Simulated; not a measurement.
The starting structures come from a database of crystals and need not be the phases stable at ambient conditions.

By PBEsol, the system below comes out a metal.

**Open channels of AlCo (Pm-3m, CsCl type, 2 atoms a cell, 11.2 Å³ an atom) against energy**

Computed with PBEsol (plane waves, PAW).

Direction: normal of (110); mesh across the current 32×24; rigid bands, no spin-orbit coupling.

| E − E_F (eV) | G/A (10¹⁵ S/m²) |
|---|---|
| -1.5 | 2.3 |
| -1.3 | 2.3 |
| -1.1 | 1.8 |
| -0.9 | 1.3 |
| -0.7 | (withheld) |
| -0.5 | 0.49 |
| -0.3 | 0.37 |
| -0.1 | 0.37 |
| 0.1 | 0.53 |
| 0.3 | 1.1 |
| 0.5 | 1.1 |
| 0.7 | 1.1 |
| 0.9 | 1.0 |
| 1.1 | (withheld) |
| 1.3 | 0.89 |
| 1.5 | (withheld) |

### Question
Some entries are withheld; supply them.

### Answer

- -0.7, G/A (10¹⁵ S/m²): 0.64
- 1.1, G/A (10¹⁵ S/m²): 0.97
- 1.5, G/A (10¹⁵ S/m²): 0.83
